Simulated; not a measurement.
Model: Si(111) 1x1 surface, 6 top atoms, 3 bilayers, bottom bilayer H-capped and fixed, every top atom capped by H; cell 11.5 x 6.6 Å; two neighbouring H replaced by SH; about 7 Å thick over the host's atoms, 18 atoms held. Level of theory: PBE-D3(BJ) (plane waves to 420 eV, PAW). Sampling: 1x2x1 k points. The slab states were run without spin polarisation. No spin-orbit coupling. Results hold for this slab, coverage and mesh. No zero-point or entropy terms are included. Each state was relaxed from one prepared geometry.

End state of this step: TMI exchanges a ligand with a surface S-H group and alkane forms. Atoms near the product:

```
atom    x (Å)   y (Å)   z (Å)
------  -----  ------  ------
H(44)   7.590   6.624  10.967
H(45)   9.609   3.422  10.994
S(46)   5.777   3.407  11.682
H(47)   7.679   4.724  13.765
In(a0)  6.911   1.357  12.686
C(a1)   8.322   4.854  14.643
H(a2)   7.944   5.679  15.256
H(a3)   8.322   3.934  15.238
H(a4)   9.345   5.076  14.320
C(a5)   9.025   1.605  13.100
H(a6)   9.287   2.667  13.080
H(a7)   9.246   1.183  14.088
H(a8)   9.612   1.070  12.344
C(a9)   5.297   0.177  13.505
H(a10)  5.474   0.013  14.575
H(a11)  4.359   0.721  13.353
H(a12)  5.256  -0.792  12.995
```

What energy does it take to move CH4 into the gas, one a cell, with the surface relaxed behind it, and what are its closest contacts before it leaves?

0.17 eV. Its closest contacts to the rest of the cell: H(a3)...H(a6) 2.68 Å, H(47)...H(a6) 2.70 Å, H(a4)...H(a6) 2.71 Å.

Here TMI is trimethylindium.
